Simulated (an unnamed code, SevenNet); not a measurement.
How the c axis length of HgTe (P3₁21, No. 152, 6 atoms in the cell; start mp-358; the cinnabar-type structure, which HgTe takes under pressure, here relaxed at zero pressure; at ambient conditions HgTe is zincblende) moves with the method

No measured value is used here.

| level (code) | value (Å) |
|---|---|
| SevenNet-0 | 10.712 |
| LDA (unnamed code) | 10.065 |
| PBE (unnamed code) | 10.403 |
| PBEsol (unnamed code) | 10.155 |
| PBE-D3(BJ) (unnamed code) | 10.251 |
| PBE-D4 (unnamed code) | 10.245 |
| r²SCAN (unnamed code) | 10.384 |
| r²SCAN-D4 (unnamed code) | 10.318 |
| r²SCAN+rVV10 (unnamed code) | 10.282 |

Density-functional levels without +SOC have no spin–orbit coupling. At every level the cell kept the start's symmetry, so it can be a saddle point above a distorted one. Cutoffs differ between the levels. The unnamed code's density-functional and Hartree–Fock values are scalar-relativistic unless marked +SOC, with PAW data made under PBE.

Machine-learned potentials (SevenNet-0) are trained on DFT data: a solid inside that data is no test of them.

A start named mp-… is a Materials Project structure, which need not be a measured phase.

The unnamed code is a program for electronic structure.
